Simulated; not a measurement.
```
CELL_PARAMETERS angstrom
      1.93354    -1.92102    -4.98278
     -7.72941    -0.00334     0.00320
      0.00333     7.69476    -0.00292
ATOMIC_POSITIONS crystal
  Ti 0.99755 0.49988 0.00065
  Ti 0.01801 0.00031 0.00177
  Hf 0.98566 0.49572 0.49512
  Ti 0.00769 0.00251 0.48958
  Ti 0.48199 0.37469 0.12323
  Ti 0.50245 0.87512 0.12435
  Ti 0.49231 0.37249 0.63542
  Hf 0.51434 0.87928 0.62988
  O  0.08992 0.27442 0.02207
  O  0.09701 0.77243 0.02481
  O  0.08722 0.26479 0.52608
  O  0.08761 0.77854 0.52186
  O  0.57322 0.39352 0.89540
  O  0.60617 0.90041 0.91219
  O  0.56598 0.39294 0.38808
  O  0.60729 0.90101 0.39174
  O  0.41278 0.11021 0.59892
  O  0.41239 0.59646 0.60314
  O  0.41008 0.10058 0.10293
  O  0.40299 0.60257 0.10019
  O  0.89383 0.47459 0.21281
  O  0.92678 0.98148 0.22960
  O  0.89271 0.47399 0.73326
  O  0.93402 0.98206 0.73692
```

Values marked by level come from PBE (plane waves to 420 eV, PAW); PBE with spin-orbit coupling (plane waves to 420 eV, PAW); HSE06 (plane waves to 420 eV, PAW). Geometries and values that name no level are of the first. Values not marked SOC have no spin–orbit coupling; the runs are not spin-polarised; PBE gaps are too small against experiment. Its k-point mesh 5×3×3, Fermi–Dirac width 0.01 eV. HSE06 ran on meshes of its own (3×2×2); its edges and gaps are taken over the mesh and over extra points off it, mostly where PBE has its edges.

Problem. Give the composition and order of this alloy cell, and its volume, bond lengths and gap.

Solution. A 24-atom cell of (Ti,Hf)O2 started in the anatase structure, site fractions Ti 0.750, Hf 0.250, short-range order 0.00 in the first shell of the mixed sites (0 is random, a negative value favours unlike neighbours), space group P-1 at the end.
volume per atom: 12.35 Å³
O–Ti bonds: 1.979 Å on average, from 1.889 to 2.114 (36)
Hf–O bonds: 2.071 Å on average, from 2.046 to 2.127 (12)
PBE gap over the mesh and listed points off it: 2.46 eV
HSE06 gap over the 3×2×2 mesh and extra points off it: 3.98 eV
PBE+SOC gap over the mesh and listed points off it: 2.50 eV (on the 5×3×3 mesh alone, PBE gives 2.51 eV with and without SOC, so the difference from the PBE gap above comes from the k-points sampled, not from SOC)
